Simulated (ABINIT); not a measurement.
Worked example: self-consistent single point of LiBr (Fm-3m, 2 atoms in the cell) in ABINIT.

Level of theory: PBEsol, norm-conserving pseudopotentials (PseudoDojo nc-sr-04 PBEsol standard) (plane waves; ABINIT 10.0.3).

```
CELL_PARAMETERS angstrom
      0.00000     2.72269     2.72269
      2.72269     0.00000     2.72269
      2.72269     2.72269     0.00000
ATOMIC_POSITIONS crystal
  Li 0.00000 0.00000 0.00000
  Br 0.50000 0.50000 0.50000
```

Reference input (self-consistent single point, DFT, LDA (PW92), plane waves, norm-conserving pseudopotentials (PseudoDojo nc-sr-04 LDA standard)): pseudos = [Li.upf, Br.upf]; ecut = 1007 eV; occopt = 3; tsmear = 0.00036749 Ha; ngkpt = 10 10 10; nshiftk = 1; shiftk = 0 0 0; potentials = PseudoDojo nc-sr-04 LDA standard; nband = 10; kptopt = 1; nstep = 80; tolvrs = 1e-10. This run's input differs from it in these lines:

```diff
@@ -1,2 +1,2 @@
-# LiBr, PseudoDojo nc-sr-04 LDA standard
+# LiBr, PseudoDojo nc-sr-04 PBEsol standard
 pp_dirpath "./"
```

Its files differ too (potentials: PseudoDojo nc-sr-04 LDA standard → PseudoDojo nc-sr-04 PBEsol standard).

Output, abridged:

```
--- !BeginCycle
solver: {iscf: 7, nstep: 80, nline: 4, wfoptalg: 0, }
tolerances: {tolvrs: 1.00E-10, }
...

     iter   Etot(hartree)      deltaE(h)  residm     vres2
 ETOT  1  -22.974081834831    -2.297E+01 4.296E-02 1.088E+01
 ETOT  2  -22.984679652890    -1.060E-02 4.953E-03 5.084E-01
 ETOT  3  -22.984726290584    -4.664E-05 1.578E-03 2.252E-02
 ETOT  4  -22.984726913474    -6.229E-07 1.254E-03 1.189E-03
 ETOT  5  -22.984726954527    -4.105E-08 3.319E-04 1.738E-05
 ETOT  6  -22.984726955242    -7.153E-10 1.454E-04 5.813E-07
 ETOT  7  -22.984726955268    -2.625E-11 2.611E-05 1.519E-08
 ETOT  8  -22.984726955270    -1.108E-12 2.465E-05 5.478E-11
 At SCF step    8       vres2   =  5.48E-11 < tolvrs=  1.00E-10 =>converged.

 Cartesian components of stress tensor (hartree/bohr^3)
  sigma(1 1)=  1.88170929E-05  sigma(3 2)=  0.00000000E+00
  sigma(2 2)=  1.88170929E-05  sigma(3 1)=  0.00000000E+00
  sigma(3 3)=  1.88170929E-05  sigma(2 1)=  0.00000000E+00

 ----iterations are completed or convergence reached----

 reduced coordinates (array xred) for    2 atoms
       0.000000000000      0.000000000000      0.000000000000
       0.500000000000      0.500000000000      0.500000000000
 cartesian forces (eV/Angstrom) at end:
    1     -0.00000000000000    -0.00000000000000    -0.00000000000000
    2     -0.00000000000000    -0.00000000000000    -0.00000000000000
 frms,max,avg= 0.0000000E+00 0.0000000E+00   0.000E+00  0.000E+00  0.000E+00 e/A
   [... lines left out ...]
 Fermi (or HOMO) energy (hartree) =   0.15742   Average Vxc (hartree)=  -0.32438
 Fermi (or HOMO) energy (eV) =   4.28369   Average Vxc (eV)=  -8.82684
   [... lines left out ...]
total_energy        : -2.29847269552695E+01
total_energy_eV     : -6.25446228097128E+02
band_energy         : -4.16424560039735E+00
...

-Cartesian components of stress tensor (GPa)         [Pressure= -5.5362E-01 GPa]
- sigma(1 1)=  5.53617893E-01  sigma(3 2)=  0.00000000E+00
- sigma(2 2)=  5.53617893E-01  sigma(3 1)=  0.00000000E+00
- sigma(3 3)=  5.53617893E-01  sigma(2 1)=  0.00000000E+00

 Calculation completed.
```

The run converged in 8 iterations. Against the reference run the pressure goes from -2.15 to -0.55 GPa and the gap on the mesh goes from 4.774 to 4.895 eV.

The starting cell comes from a database of computed structures (which also holds hypothetical and non-ambient phases and stackings), without a prior relaxation at this level.

Cost on one core of a shared machine: roughly 60 s.
